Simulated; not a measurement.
CsCl-type AlRh (cell taken from a computed entry), treated with PBE (plane waves, PAW).

Run with plane-wave cutoff 500 eV, no spin polarisation, scalar-relativistic PAW data made under PBE.

Computed at the level's own relaxed cell.

Give the computed volume per atom and lattice parameter a.


- volume per atom: 13.53 Å³/atom
- lattice parameter a: 3.002 Å

Note: the relaxation could not lower the start's symmetry, so the cell can be a saddle point above a distorted one.

Static lattice: no zero-point or thermal effects.

Cost on a shared machine: roughly 28 core-seconds.

The program is a code for electronic structure.
